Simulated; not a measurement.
Consider a (110) superlattice of 3 layers of BeS and 9 of ZnO (both in the zinc blende type), in-plane lattice that of ZnO; the cell holds Be3S3Zn9O9 (ZnO held in this type, which need not be the stable form).

All values below come from PBE (plane waves to 420 eV, PAW). No spin–orbit coupling; PBE gaps are too small against experiment. Its k-point mesh 7×5×1, Fermi–Dirac width 0.01 eV.

### Question
Predict its period and gap.

### Answer
The period comes out as 19.90 Å and the in-plane lattice vector is 3.266 Å. The strain of bulk BeS held on this lattice, in plane and along the normal comes out as -5.29 %, then +3.06 % and the PBE gap of the superlattice over the mesh and listed points off it comes out as under 0.05 eV.
